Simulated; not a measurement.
The reference is ZnCu$_{2}$SnSe$_{4}$ (space group I-4, No. 82).

```
CELL_PARAMETERS angstrom
     -2.88187     2.88187     5.76308
      2.88187    -2.88187     5.76308
      2.88187     2.88187    -5.76308
ATOMIC_POSITIONS crystal
  Cu 0.00000 0.00000 0.00000
  Cu 0.75000 0.25000 0.50000
  Zn 0.25000 0.75000 0.50000
  Sn 0.50000 0.50000 0.00000
  Se 0.63877 0.62946 0.52869
  Se 0.10077 0.11008 0.47131
  Se 0.37054 0.89923 0.00931
  Se 0.88992 0.36123 0.99069
```

Levels (PAW, earlier PAW set): PBE (420 eV, no SOC); r2SCAN (500 eV, without spin-orbit coupling).

The geometry is relaxed with PBE.

- PBE pressure: 0.0 GPa

Task: How does going to r2SCAN change the pressure?

Result: The pressure goes from zero to -2.2 GPa.

Single points use the geometry relaxed with PBE. Their cutoffs differ, which shifts pressures a little. Whether these cells are dynamically stable was not tested. All final runs are without spin polarisation. Gaps under 0.05 eV, about the width of the smearing, are given as zero.
